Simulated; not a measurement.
Take GaP in the zinc blende structure (space group F-43m, No. 216; a = 5.4385 Å) as the base.

Now apply this change: In replaces 25.0 % of the Ga, ordered in a cell of 8 atoms (starting symmetry Amm2) and fully relaxed.

The other end (x = 1) is InP in the zinc blende structure (space group F-43m, No. 216): 25.39 Å³/atom, gap 0.57 eV.

Levels (PAW): PBEsol (420 eV, no SOC); PBEsol+SOC (420 eV, with spin-orbit coupling).

The geometry is relaxed with PBEsol.

* **PBEsol valence-band top at Γ**: 0.00, -0.10, -0.12 eV
* **PBEsol gap character**: direct at Γ
* **PBEsol width of the top valence band**: 1.98 eV
* **PBEsol band gap**: 1.02 eV

### Question
How does going to PBEsol+SOC change the valence-band top at Γ, gap character, width of the top valence band and band gap?

### Answer
The valence-band top at Γ (three highest Kramers pairs, from the VBM) becomes 0.00, -0.09, -0.17 eV (PBEsol: 0.00, -0.10, -0.12 eV); the gap character (in this cell's own zone, which can be folded) is still direct at Γ; the width of the top valence band decreases by 0.03 eV, from 1.98 eV to 1.95 eV; the band gap decreases by 0.01 eV (1.02 eV → 1.01 eV).

Single points use the geometry relaxed with PBEsol. Differences between runs with and without spin-orbit coupling are approximate. These are small ordered cells, not random alloys; other orderings at the same x differ. No phonon test of stability was made. k-point labels follow each cell's own Brillouin zone.
